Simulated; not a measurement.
SiF₄ (I-43m, No. 217, 5 atoms in the cell) was calculated with LDA (plane waves, PAW).

Numerical settings: plane-wave cutoff 520 eV, 10×10×10 k mesh, Fermi–Dirac smearing 0.01 eV, scalar-relativistic PAW data made under PBE.

Computed at the level's own relaxed cell.

```
CELL_PARAMETERS angstrom
     -2.56751     2.56751     2.56751
      2.56751    -2.56751     2.56751
      2.56751     2.56751    -2.56751
ATOMIC_POSITIONS crystal
  Si 0.00000 0.00000 0.00000
  F  0.64935 0.64935 0.64935
  F  0.00000 0.00000 0.35065
  F  0.00000 0.35065 0.00000
  F  0.35065 0.00000 0.00000
```

List the 17 lowest band energies at Γ above −25 eV (eV, relative to the valence band maximum), grouping those that round alike.

At Γ: -21.49, -20.13 (×3), -4.72, -3.83 (×3), -1.09 (×2), -0.98 (×3), -0.85 (×3), 7.68.

The program is a first-principles code.
